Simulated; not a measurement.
Take CdTe in the rock salt structure (space group Fm-3m, No. 225; a = 6.127 Å; relaxed with 0.1 eV smearing) as the base. Axes: x, y, z lie along the cube axes.

The values are results of PBE/PAW, no spin-orbit coupling, not measurements.

Strains are applied to the cell and any free atomic positions relax; under biaxial strain the out-of-plane vector relaxes too.

One change was made to it. Results:

The energy is nearly the same; the pressure (mean of the normal stresses, compression positive) stays 0.0 GPa.

Problem. Which of these changes matches the shifts?
A. biaxial strain +4.83 %, plane normal [111], relaxed out of plane
B. tensor shear ε_xy = −0.68 %
C. uniaxial strain ε_zz = −4.66 %

Solution. B, tensor shear ε_xy = −0.68 %. For comparison, the energy relative to the base in the other runs: biaxial strain +4.83 %, plane normal [111], relaxed out of plane gives +26 meV/atom; uniaxial strain ε_zz = −4.66 % gives +20 meV/atom.

Stability against distortions was not tested. All final runs are without spin polarisation. This is not the structure that CdTe has at room temperature and ambient pressure.
